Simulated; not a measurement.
Reference: Si (P6_3/mmc), r2SCAN with spin-orbit coupling, rigid bands (plane waves, PAW); axes and stresses refer to this cell.

```
Si
1.0
    3.82495     0.00000     0.00000
   -1.91247     3.31250     0.00000
    0.00000     0.00000     6.32372
Si
4
Direct
  0.33333   0.66667   0.00049
  0.66667   0.33333   0.50049
  0.33333   0.66667   0.37451
  0.66667   0.33333   0.87451
```

The electron conductivity mass comes out as 0.28 mₑ. The electron mass along x comes out as 0.20 mₑ and the Seebeck coefficient, p-type 1e19 cm⁻³ is 239 μV/K.

| Change | electron conductivity mass | electron mass along x | Seebeck coefficient, p-type 1e19 cm⁻³ |
|---|---|---|---|
| biaxial stress in the c plane of -1.8 GPa (compression positive) | [?] | 0.20 mₑ | [?] |
| biaxial stress in the c plane of -3.6 GPa (compression positive) | 0.28 mₑ | 0.21 mₑ | 241 μV/K |
| hydrostatic pressure of -1.8 GPa (compression positive) | 0.28 mₑ | 0.20 mₑ | [?] |
| hydrostatic pressure of -5.4 GPa (compression positive) | 0.29 mₑ | 0.21 mₑ | 243 μV/K |
| hydrostatic pressure of 1.8 GPa (compression positive) | 0.27 mₑ | 0.199 mₑ | [?] |
| uniaxial stress along c of 3.6 GPa (compression positive) | 0.28 mₑ | 0.20 mₑ | 239 μV/K |

Some entries are withheld; supply them.


- biaxial stress in the c plane of -1.8 GPa (compression positive), electron conductivity mass: 0.28 mₑ
- biaxial stress in the c plane of -1.8 GPa (compression positive), Seebeck coefficient, p-type 1e19 cm⁻³: 240 μV/K
- hydrostatic pressure of -1.8 GPa (compression positive), Seebeck coefficient, p-type 1e19 cm⁻³: 240 μV/K
- hydrostatic pressure of 1.8 GPa (compression positive), Seebeck coefficient, p-type 1e19 cm⁻³: 237 μV/K

Masses are for dilute carriers at 300 K, harmonic means over directions unless an axis is named. Seebeck coefficients are for the stated density at 300 K, with one relaxation time for all states and whether or not that doping can be reached. Stresses and pressures are the targets of the relaxation.  The structure type is held under load, also where the real crystal would transform.

Si (P6_3/mmc) is not the form stable at room temperature and pressure; it is a metastable, high-pressure, high- or low-temperature or hypothetical form.
